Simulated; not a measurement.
**CdSe, response to strain**

The reference is CdSe in the wurtzite structure (space group P6_3mc, No. 186; a = 4.3019 Å, c = 7.0210 Å). Axes: x lies along a and z along c of the hexagonal cell.

Strains are applied to the cell and any free atomic positions relax; under biaxial strain the out-of-plane vector relaxes too.

The values are results of DFT with PBEsol, PAW potentials and a 420 eV plane-wave cutoff, no spin-orbit coupling, not measurements.

Notes on the quantities. in-plane stress: mean in-plane stress (compression positive).

| change | in-plane stress | ratio −ε⊥/ε∥ | band gap | electron mass | shortest interatomic distance |
|---|---|---|---|---|---|
| base | – | – | 0.54 eV | 0.055 mₑ (at Γ) | 2.633 Å |
| biaxial strain −3.00 %, plane normal [001], relaxed out of plane | [?] | 0.92 | [?] | [?] | [?] |
| biaxial strain −2.40 %, plane normal [001], relaxed out of plane | +2.1 GPa | 0.92 | 0.48 eV | 0.059 mₑ out of plane, 0.054 mₑ in plane (at Γ) | 2.609 Å |
| biaxial strain −1.80 %, plane normal [001], relaxed out of plane | +1.5 GPa | 0.92 | 0.50 eV | 0.058 mₑ out of plane, 0.055 mₑ in plane (at Γ) | 2.614 Å |
| biaxial strain −1.20 %, plane normal [001], relaxed out of plane | +1.0 GPa | 0.93 | 0.52 eV | 0.056 mₑ (at Γ) | 2.620 Å |
| biaxial strain −0.60 %, plane normal [001], relaxed out of plane | +0.5 GPa | – | 0.53 eV | 0.055 mₑ (at Γ) | 2.626 Å |

**Question.** Fill in the withheld entries from the trend.

**Answer.** 
- biaxial strain −3.00 %, plane normal [001], relaxed out of plane, in-plane stress: +2.6 GPa
- biaxial strain −3.00 %, plane normal [001], relaxed out of plane, band gap: 0.45 eV
- biaxial strain −3.00 %, plane normal [001], relaxed out of plane, electron mass: 0.060 mₑ out of plane, 0.052 mₑ in plane (at Γ)
- biaxial strain −3.00 %, plane normal [001], relaxed out of plane, shortest interatomic distance: 2.604 Å

Effective masses come from finite differences of ±0.01 Å⁻¹. No phonon test of stability was made.
